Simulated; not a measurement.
Cell and atoms of amorphous Si24O53V2: The frame is taken from the quench, at a set temperature of 300 K (mean kinetic temperature of the stretch 316 K), run with the CHGNet potential and a short-range wall. O atoms were pushed apart under 1.9 Å during the dynamics, to hinder bonds among them. The volume is set by the preparation, not predicted. It is a model cell: composition and starting density were chosen by hand, and all elements were melted together. The stretch lasted under a few ps.

```xyz
79
Lattice="10.5737 0.0000 0.0000 0.0000 10.5737 0.0000 0.0000 0.0000 10.5737" Properties=species:S:1:pos:R:3 pbc="T T T"
Si     3.7378     3.3587     5.0572
Si     3.8582     0.5283    10.4263
Si     0.3814     4.3360     9.5703
Si     8.4344     8.9313     4.1815
Si     3.6346     1.6480     7.5974
Si     8.7580    10.4219    10.3916
Si     2.9701     2.3636     2.3037
Si     1.6717     5.4856     4.0234
Si     3.7875     9.7291     5.5708
Si     5.2456     6.1722     9.0692
Si     3.3036     7.2200     7.0429
Si     2.6414     8.5460     3.3117
Si     7.9439     7.9710     9.0245
Si     3.0463     8.0394     9.8444
Si     8.3985     6.9733     6.2796
Si     0.0586     9.0113     1.9978
Si     6.1891     3.3708     8.3139
Si     6.4165     1.0244     1.2764
Si     6.7023     4.4667     5.5706
Si     0.0459     7.1805    10.5599
Si     8.8788     2.1564     8.5384
Si     5.5809     9.3654     3.4052
Si     0.6927     3.6324     1.7454
Si     0.6569     5.6889     6.7699
O      1.2531     3.5036     0.1340
O      7.8102     3.9529     4.3876
O      5.7733    10.5685     2.3497
O      3.2803     3.8868     1.8338
O      3.6645     9.4560    10.4849
O      0.6563     5.0747     5.2841
O      1.0844     4.8697     8.1829
O      7.0970     6.0388     5.8738
O      9.7624     3.4047     9.0850
O      9.7233     9.4633     3.2564
O      9.5590     3.5284     1.7598
O      7.8996     8.0533     7.3763
O      9.6727     6.1493     7.0130
O      6.6548     2.4510     1.9659
O      5.4889     4.5413     9.2091
O     10.4447     5.5713    10.3930
O      5.2357     9.9110     4.8760
O      8.4377    10.1382     5.3586
O      5.5460     0.8801    10.4389
O      1.2969     2.3037     2.4888
O      0.9178     4.9672     2.6896
O      3.9653     8.1626     5.9361
O      2.1026     7.0400     3.8781
O      4.2452     8.4882     2.9440
O      1.7804     6.8300     6.5991
O      6.9930     3.8655     7.0191
O     10.1483     7.4820     1.5934
O      3.1574     1.2326     9.1027
O      5.0654     2.3061     7.9222
O      7.3219     2.4376     9.0645
O      3.6890     2.2055     3.8415
O      9.0003     2.0278     6.9315
O      4.1866     6.8779    10.0859
O      2.9916     4.7274     4.5080
O      8.0216     0.7043     0.9075
O      3.1100     2.8267     6.5017
O      7.6854     9.2912     9.8948
O      8.9611     1.7045     3.7502
O      1.5814     7.6701    10.3596
O      5.2223     3.9547     5.1584
O      6.7672     1.6362     5.3207
O      2.5411     9.8498     4.4571
O      3.1973     1.0664     1.2594
O      2.8947     8.3967     8.2282
O      4.4074     6.2109     7.6258
O      3.7434     0.3169     6.6872
O      7.1047     8.6971     3.3922
O      9.5188     7.6071     9.4582
O      9.0538     7.6399     4.9661
O     10.2389     9.9299     0.6453
O      9.4371     0.7088     9.1101
O      6.6390     6.9431     9.3167
O      1.6346     9.0526     2.1617
V      8.1358     3.1110     2.8119
V      8.2933     1.3289     5.3708
```

Level of theory: PBE, scalar-relativistic without spin-orbit coupling (plane waves to 420 eV, PAW). Sampling: the zone centre alone; Fermi-Dirac width 0.01 eV; collinear spin, started from moments on atoms; no Hubbard U, moments started parallel, and no other order was tried (at the end a net moment of 1.0 μB). One k-point is coarse where levels lie close to the Fermi energy, as here: forces can move by some tenths of an eV/Å on a denser mesh.

Task: What static pressure (without the ions' kinetic part) does the frame have on this sampling and cutoff?

Result: -8.1 kbar

Task: Predict the force on each atom.

Result: 
| atom | Fx | Fy | Fz |
|---|---|---|---|
| Si1 | -1.34 | 0.00 | -1.22 |
| Si2 | 0.55 | -0.47 | 0.68 |
| Si3 | 0.95 | -0.96 | -1.07 |
| Si4 | 4.16 | 1.86 | 1.09 |
| Si5 | 1.25 | 0.78 | -1.02 |
| Si6 | 4.27 | -0.41 | -0.28 |
| Si7 | -0.18 | -0.19 | 0.50 |
| Si8 | -0.60 | -0.37 | 0.42 |
| Si9 | -0.63 | 1.03 | -0.50 |
| Si10 | -0.67 | -0.95 | -0.04 |
| Si11 | -1.90 | 2.54 | 1.77 |
| Si12 | -0.19 | -0.12 | 2.24 |
| Si13 | 0.23 | -1.75 | -0.59 |
| Si14 | 1.36 | 2.27 | -1.28 |
| Si15 | 1.18 | -1.84 | 0.82 |
| Si16 | -2.78 | 0.71 | -1.45 |
| Si17 | 0.05 | -1.46 | 0.92 |
| Si18 | 0.43 | -1.88 | -1.66 |
| Si19 | 0.41 | 0.09 | -0.73 |
| Si20 | -0.92 | -0.97 | 1.53 |
| Si21 | -0.39 | 0.11 | 0.55 |
| Si22 | -0.38 | 0.22 | -0.64 |
| Si23 | 0.58 | 0.04 | 0.03 |
| Si24 | -0.89 | -0.53 | 1.27 |
| O25 | -0.88 | 0.53 | 0.74 |
| O26 | -0.74 | 0.56 | -0.81 |
| O27 | 0.16 | 0.46 | -0.36 |
| O28 | 0.49 | -0.79 | -0.38 |
| O29 | -0.37 | 0.07 | -0.34 |
| O30 | -0.36 | -0.36 | -0.86 |
| O31 | 0.29 | 0.13 | -0.96 |
| O32 | 0.04 | 0.28 | -0.68 |
| O33 | -0.97 | -0.99 | -0.37 |
| O34 | -0.76 | -0.44 | 0.38 |
| O35 | -1.48 | -0.42 | 1.04 |
| O36 | -0.03 | 0.57 | 0.85 |
| O37 | -0.87 | 0.41 | -0.43 |
| O38 | 0.79 | 2.35 | 1.32 |
| O39 | 0.46 | 0.82 | 0.29 |
| O40 | -0.26 | 1.29 | 1.25 |
| O41 | 1.08 | 0.58 | -0.56 |
| O42 | -0.55 | -0.31 | -0.59 |
| O43 | -1.51 | 0.04 | 1.19 |
| O44 | 0.03 | 0.15 | 0.03 |
| O45 | -0.21 | -0.14 | -0.71 |
| O46 | 0.00 | -0.48 | -0.09 |
| O47 | 0.36 | 2.04 | -0.99 |
| O48 | 0.45 | -0.36 | -0.38 |
| O49 | 1.20 | 0.05 | 0.43 |
| O50 | 0.36 | 0.28 | 0.29 |
| O51 | 0.74 | -0.01 | -1.75 |
| O52 | -0.61 | -0.23 | 0.11 |
| O53 | 0.31 | -0.16 | -0.17 |
| O54 | 0.97 | 0.39 | 0.01 |
| O55 | -0.46 | 0.23 | -0.15 |
| O56 | -0.09 | -0.53 | -1.67 |
| O57 | -0.62 | -0.11 | 0.53 |
| O58 | 0.95 | -1.19 | 0.47 |
| O59 | -1.91 | 0.81 | 1.18 |
| O60 | -0.42 | -0.42 | -0.07 |
| O61 | -0.14 | 0.64 | -0.09 |
| O62 | -1.01 | 1.80 | -1.27 |
| O63 | -0.88 | -0.54 | 0.30 |
| O64 | 1.61 | 0.83 | 0.21 |
| O65 | -1.46 | 0.09 | 0.00 |
| O66 | 0.81 | -1.88 | 0.03 |
| O67 | 0.67 | 0.91 | 0.23 |
| O68 | 0.88 | -1.71 | 0.41 |
| O69 | 0.62 | -0.37 | -0.18 |
| O70 | -0.50 | -0.66 | 0.24 |
| O71 | -2.32 | -0.72 | -0.58 |
| O72 | -1.46 | 0.83 | -0.74 |
| O73 | -0.77 | 0.10 | -0.45 |
| O74 | -1.61 | -0.19 | -0.51 |
| O75 | -1.32 | -0.29 | 1.22 |
| O76 | 1.57 | 0.62 | -0.18 |
| O77 | 1.22 | 0.18 | 0.25 |
| V78 | 2.10 | -1.75 | 0.83 |
| V79 | 1.87 | -0.71 | 1.17 |
(forces in eV/Å)
